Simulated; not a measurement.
```yaml
crystal:
  lattice:
    - [2.55864, 0.00000, 0.00000]
    - [-1.27932, 2.21585, 0.00000]
    - [0.00000, 0.00000, 50.45870]
  atoms:
    - { symbol: B, position: [0.00000, 0.00000, 0.00015] }
    - { symbol: N, position: [0.00000, 0.00000, 0.03149] }
    - { symbol: B, position: [0.66667, 0.33333, 0.04191] }
    - { symbol: N, position: [0.66667, 0.33333, 0.07302] }
    - { symbol: B, position: [0.33333, 0.66667, 0.08338] }
    - { symbol: N, position: [0.33333, 0.66667, 0.11451] }
    - { symbol: B, position: [0.00000, 0.00000, 0.12487] }
    - { symbol: N, position: [0.00000, 0.00000, 0.15599] }
    - { symbol: B, position: [0.66667, 0.33333, 0.16643] }
    - { symbol: N, position: [0.66667, 0.33333, 0.19780] }
    - { symbol: B, position: [0.00000, 0.00000, 0.20830] }
    - { symbol: N, position: [0.00000, 0.00000, 0.23965] }
    - { symbol: B, position: [0.66667, 0.33333, 0.25006] }
    - { symbol: N, position: [0.66667, 0.33333, 0.28116] }
    - { symbol: B, position: [0.33333, 0.66667, 0.29161] }
    - { symbol: N, position: [0.33333, 0.66667, 0.32298] }
    - { symbol: B, position: [0.66667, 0.33333, 0.33348] }
    - { symbol: N, position: [0.66667, 0.33333, 0.36483] }
    - { symbol: B, position: [0.33333, 0.66667, 0.37524] }
    - { symbol: N, position: [0.33333, 0.66667, 0.40635] }
    - { symbol: B, position: [0.00000, 0.00000, 0.41671] }
    - { symbol: N, position: [0.00000, 0.00000, 0.44785] }
    - { symbol: B, position: [0.66667, 0.33333, 0.45820] }
    - { symbol: N, position: [0.66667, 0.33333, 0.48933] }
    - { symbol: B, position: [0.33333, 0.66667, 0.49977] }
    - { symbol: N, position: [0.33333, 0.66667, 0.53113] }
    - { symbol: B, position: [0.66667, 0.33333, 0.54164] }
    - { symbol: N, position: [0.66667, 0.33333, 0.57298] }
    - { symbol: B, position: [0.33333, 0.66667, 0.58340] }
    - { symbol: N, position: [0.33333, 0.66667, 0.61450] }
    - { symbol: B, position: [0.00000, 0.00000, 0.62495] }
    - { symbol: N, position: [0.00000, 0.00000, 0.65631] }
    - { symbol: B, position: [0.33333, 0.66667, 0.66681] }
    - { symbol: N, position: [0.33333, 0.66667, 0.69816] }
    - { symbol: B, position: [0.00000, 0.00000, 0.70858] }
    - { symbol: N, position: [0.00000, 0.00000, 0.73969] }
    - { symbol: B, position: [0.66667, 0.33333, 0.75005] }
    - { symbol: N, position: [0.66667, 0.33333, 0.78118] }
    - { symbol: B, position: [0.33333, 0.66667, 0.79153] }
    - { symbol: N, position: [0.33333, 0.66667, 0.82266] }
    - { symbol: B, position: [0.00000, 0.00000, 0.83310] }
    - { symbol: N, position: [0.00000, 0.00000, 0.86447] }
    - { symbol: B, position: [0.33333, 0.66667, 0.87497] }
    - { symbol: N, position: [0.33333, 0.66667, 0.90632] }
    - { symbol: B, position: [0.00000, 0.00000, 0.91673] }
    - { symbol: N, position: [0.00000, 0.00000, 0.94783] }
    - { symbol: B, position: [0.66667, 0.33333, 0.95828] }
    - { symbol: N, position: [0.66667, 0.33333, 0.98964] }
```

Calculation: PBE (plane waves to 420 eV, PAW). Spin–orbit coupling is left out; PBE gaps are too small against experiment. Its k-point mesh 9×9×1, Fermi–Dirac width 0.01 eV.

Problem. Which polytype is this, and how does it compare with the cubic form?

Solution. BN 24R (hccchhch), stacking ACBACACBCBACBCBABACBABAC, hexagonality 50 %, space group R3m (a stacking that need not occur in nature); +7.9 meV/atom against 3C, layer spacing over a = 0.8217 (ideal 0.8165).
